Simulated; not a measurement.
Data:

```yaml
crystal:
  lattice:
    - [-0.04817, 3.14515, 3.14515]
    - [3.14515, -0.04817, 3.14515]
    - [3.14515, 3.14515, -0.04817]
  atoms:
    - { symbol: Mg, position: [0.74910, 0.74910, 0.74910] }
    - { symbol: Mg, position: [0.25090, 0.25090, 0.25090] }
    - { symbol: Ge, position: [0.00000, 0.00000, 0.00000] }
```

These are PBEsol with spin-orbit coupling, rigid bands (plane waves, PAW) values and carry that method's errors. Condition of this run: uniaxial stress along [111] of 2 GPa (compression positive) (the target of the relaxation). Geometry: cell and atoms relaxed with PBEsol, then loaded as said.

Is this a good metal at this level?

No. No gap shows, but r2SCAN opens one on the same cell, so the missing gap may be the functional's error (that test had no spin-orbit coupling). N(E_F) = 0.068 states/eV a cell at 300 K and the Drude plasma energy along the best axis is 0.43 eV, several times under that of a simple or noble metal.
